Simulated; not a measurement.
Structure of amorphous As$_{20}$Se$_{28}$I$_{2}$ (periodic cell):

```xyz
50
Lattice="10.4987 0.2854 0.0645 0.2854 11.6087 0.1418 0.0645 0.1418 11.2940" Properties=species:S:1:pos:R:3 pbc="T T T"
As     3.6079     7.0342     1.3071
As    10.5329     4.8148     2.0230
As     8.1556     1.3892     0.3396
As     3.7014     2.2768     5.5552
As     2.4235     7.1858     7.8473
As     9.2805    10.7993     3.5537
As     9.9748     8.9410     7.1011
As     6.1721     3.1780     8.5468
As     4.8208     9.1771     9.3567
As     8.3830     8.2519     1.3895
As     2.4962    10.5224     6.6260
As     7.3880     2.3624     4.4318
As     8.6578     4.0169     5.8969
As     2.5799    11.0935     2.7105
As     6.3455     5.8000     3.3127
As     2.6464     4.9299     3.8557
As     7.6438    11.0945     8.8751
As     1.4458     0.8467    11.2092
As     2.3572     3.3434     9.3817
As     1.2379     3.8131     7.2516
Se     9.0157    11.1191     6.8474
Se     5.5382     1.4093     6.8992
Se     7.1973     8.6915     9.1865
Se     0.5336     5.7574     8.5391
Se     1.1257     9.0795     8.8565
Se     4.5213     9.1814     6.9197
Se     7.9573     7.6430     3.7008
Se     0.2853     2.9268    10.6410
Se     4.0769     6.8536     9.6689
Se     8.5139     2.8446     8.0802
Se     9.4698     6.3034     0.3967
Se     2.9694     1.5862     1.5985
Se     5.1164     3.0495     3.7421
Se     2.5476     4.6952     1.2957
Se     1.2062     8.9044     5.2892
Se     9.4534    11.2492    10.4506
Se     7.3882    11.6483     2.2246
Se     7.9255     3.8438     2.5088
Se     0.2538     2.0891     5.1235
Se     5.8341     6.0882     0.9185
Se    10.4843     9.4460     1.9486
Se     3.8572     7.0606     3.8278
Se     2.8800     0.9138     9.2448
Se     3.4319     4.6929     6.6333
Se     3.9794    11.2520     4.6889
Se    10.4870     1.1682     3.1107
Se     6.0120     1.8160    10.6428
Se     0.3799     5.8811     3.9984
I      4.7691     9.7376     1.3653
I      6.6118     5.8877     6.5966
```

Level of theory: PBE-D3(BJ), scalar-relativistic without spin-orbit coupling, PAW (unnamed code default set, large-core I and Se) (plane waves to 420 eV).

A CHGNet melt-quench gave the starting glass, which DFT then relaxed. The hot cell started wider than the set density and was brought back towards it in steps. It is the lowest in DFT energy of 3 quenches. It is a model cell: composition and starting density were chosen by hand, and all elements were melted together. The geometry includes D3(BJ) dispersion. Its density started from a set value of 4.52 and ended at 4.79 g/cm³. The simulated quench (nominally 79 K/ps over its main leg) is rapid and tends to freeze in more defects than a deposited or slowly cooled glass has. One small periodic cell is one sample of the glass; other quenches scatter about these values. Volume and shape were free in the relaxation. Cycles of charging lowered its energy after that relaxation.

Cut-offs for bonds: As-As 2.86 Å, As-Se 2.72 Å, As-I 3.10 Å, Se-Se 2.76 Å, Se-I 3.11 Å, I-I 3.34 Å.

Problem. Give the coordination numbers, mean bond lengths and angles.

Solution. 
```
Quantity                                                Value
-----------------------  ------------------------------------
Mean coordination of As            3.05 (19 with 3, 1 with 4)
Mean coordination of Se  2.00 (1 with 1, 26 with 2, 1 with 3)
Mean coordination of I              1.50 (1 with 1, 1 with 2)
Mean As-Se bond          2.474 Å (spread 0.054 Å, 54 counted)
Mean As-As bond           2.500 Å (spread 0.049 Å, 2 counted)
Mean As-I bond            2.902 Å (spread 0.034 Å, 3 counted)
Mean Se-Se bond           2.417 Å (spread 0.000 Å, 1 counted)
Bond angle at As                     mean 96.6°, spread 12.4°
Bond angle at Se                     mean 95.0°, spread 11.0°
```

Problem. Which atoms depart from the most common coordination of their element?

Solution. As1 has 4 (Se40 2.45 Å, Se42 2.53 Å, Se34 2.57 Å, I49 2.94 Å); Se34 has 3 (As1 2.57 Å, As16 2.57 Å, As2 2.60 Å); Se39 has 1 (Se46 2.42 Å; As13 at 2.75 Å just beyond). The two I atoms have no most common coordination: I50 has 1 (As13 2.86 Å) and I49 has 2.
